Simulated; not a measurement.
Levels about the gap of amorphous Ge66O120 (186 atoms in a cell of 3065 Å³, 3.64 g/cm³; zone centre alone, so wide bands show as single levels with stretches between that a denser mesh fills), at the geometry that PBE relaxed, where it gives 1.3 GPa on a denser mesh. The participation number counts the atoms over which a state spreads; weights are charges in smoothed Voronoi cells. The levels come from a single point, so bond lengths are those of that geometry. Method of the levels: PBE, scalar-relativistic without spin-orbit coupling. Sampling: the zone centre alone; Fermi-Dirac width 0.02 eV; no spin polarisation. The usual formal charges leave 24 electrons over, so the level spacing at the Fermi energy parts defect or band states and needn't be the band gap. At PBE the levels at the filled edge of the gap are localised (band-tail or defect states), and the nearest spread-out levels lie 3.2 eV apart at the zone centre.

Preparation: random packing, a CHGNet melt and quench, and a DFT relaxation. O atoms were pushed apart under 1.9 Å during the dynamics, to hinder bonds among them. The hot cell started wider than the set density and was brought back towards it in steps. It is the lowest in DFT energy of 8 quenches. It is a model cell: composition and starting density were chosen by hand, and all elements were melted together. No dispersion term was used. Its density started from a set value of 3.64 and ended at 3.64 g/cm³. Cooling (nominally 340 K/ps over its main leg) ran many orders faster than in experiment, which tends to leave more defects and strain. A cell of this size samples the disorder only roughly. The volume was held where the preparation left it and the shape relaxed, at a PBE pressure of 1.3 GPa. Stress components on the final sampling reach 1.3 GPa.

```
E - E(highest filled), eV  filling  participation number        largest on  weight O  weight Ge
-------------------------  -------  --------------------  ----------------  --------  ---------
-1.14                       filled                   6.2  Ge, 2 neighbours      0.50       0.50
-0.92                       filled                   8.8  Ge, 2 neighbours      0.59       0.41
-0.83                       filled                   8.0  Ge, 3 neighbours      0.61       0.39
-0.79                       filled                   8.0  Ge, 2 neighbours      0.59       0.41
-0.34                       filled                   6.6  Ge, 3 neighbours      0.51       0.49
-0.12                       filled                   8.3  Ge, 2 neighbours      0.57       0.43
0.00                        filled                   5.1  Ge, 3 neighbours      0.50       0.50
1.67                         empty                 131.9  Ge, 5 neighbours      0.60       0.40
2.11                         empty                  51.8  Ge, 4 neighbours      0.57       0.43
2.17                         empty                 123.0  Ge, 4 neighbours      0.60       0.40
2.19                         empty                  74.8  Ge, 5 neighbours      0.58       0.42
2.35                         empty                  93.8  Ge, 2 neighbours      0.58       0.42
2.45                         empty                  32.9  Ge, 2 neighbours      0.47       0.53
2.53                         empty                   6.8  Ge, 2 neighbours      0.40       0.60
```

Most localised among these is the filled level at +0.00 eV, on a Ge atom, which has 3 neighbours (O 1.88 Å, O 1.95 Å, O 1.97 Å).
